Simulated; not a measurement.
The (100) surface of rock-salt TiC, F on all C sites of the second plane (bottom of the slab: a bare face, its two planes held)

Computed with PBE (plane waves to 420 eV, PAW).

Slab: 12 atoms, 10.6 Å thick at the start with caps and adatoms (thin: gaps and levels are the slab's own); k 12x12x1, smearing 0.1 eV, dipole-corrected; 4 atoms held, the rest relaxed; symmetry of the start imposed; no spin, no spin-orbit, no U. It is one candidate, not shown to be the stable structure of the face.

- work function of the top face: 3.55 eV
- energy released by relaxation, from a start whose top two plane spacings were set shorter than those below (not from bulk positions): 0.65 eV
- cost: about 4 core-minutes (a rough figure)
